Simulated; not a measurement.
Na, response to strain

Start from Na in the bcc (W type) structure (space group Im-3m, No. 229; relaxed with 0.1 eV smearing).

```yaml
crystal:
  lattice:
    - [-2.08673, 2.08673, 2.08673]
    - [2.08673, -2.08673, 2.08673]
    - [2.08673, 2.08673, -2.08673]
  atoms:
    - { symbol: Na, position: [0.00000, 0.00000, 0.00000] }
```

Cartesian axes are those of the cell as printed.

Strains are applied to the cell and any free atomic positions relax; under biaxial strain the out-of-plane vector relaxes too.

The values are results of Kohn–Sham DFT with the PBEsol functional, run with PAW and 420 eV plane waves, no spin-orbit coupling, not measurements.

Notes on the quantities. energy relative to the base: free energy F.

| biaxial strain, plane normal [111], relaxed out of plane (%) | energy relative to the base (meV/atom) |
|---|---|
| -2.5 | 2.7 |
| -2.08 | 1.9 |
| -1.67 | ? |
| -1.25 | 0.7 |
| -0.83 | 0.3 |
| -0.42 | 0.1 |
| 0 | 0.0 |

Fit ΔE = Aε² + Bε³ (ε in %) to the rows shown and predict the withheld row.

Least squares on the printed values gives A = 0.465 and B = 0.013 meV/atom (largest residual 0.0 meV/atom); this predicts 1.2 meV/atom, and the run gives 1.2 meV/atom, in agreement.

Stability against distortions was not tested.
